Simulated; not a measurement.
Competing hops of interstitial Li in amorphous Si20P2O45 (a melt-quenched model of 67 atoms), charge state +1

Defect: interstitial Li in amorphous Si20P2O45 (a melt-quenched model of 67 atoms), charge state +1. Method: PBE, PAW (plane waves to 420 eV).

Settings: 67 host sites, the glass model's own volume, the Γ point alone, smearing 0.01 eV, spin-restricted, no image-charge correction. Energies are static. This is one neighbourhood of one small, fast-quenched model, and the added charge may sit on a native defect of the glass. The charge state is imposed; whether it is stable for some Fermi level was not computed. Sites that were not tried may lie lower.

Barriers: single points on a 2×2×2 k-point mesh shifted by half a step at the bands' geometries.

```json
[
 {"Route": "a concerted move, in which Li travels most", "Start site over the lowest site run (eV)": "0.00", "Hop (Å)": "2.25", "Forward barrier (eV)": "0.30", "Backward barrier (eV)": "0.09", "Neighbours at the start": "O at 1.71, O at 2.01, 2 O at 2.16 Å", "Neighbours at the saddle": "O at 1.65, O at 1.94, O at 1.99 Å", "Saddle order": "not checked", "Forward, on the band's own sampling (eV)": "0.30"}
]
```

Paths come from CI-NEB runs.   A further band (a concerted move, in which Li travels most, 2.04 Å) gave 0.092 eV forward on its own sampling, 0.092 eV above the lowest site run, but the program raised a warning about an end point of this path, so it is not taken as a result.

The whole set of runs took about 2.8 core-hours (a rough figure).
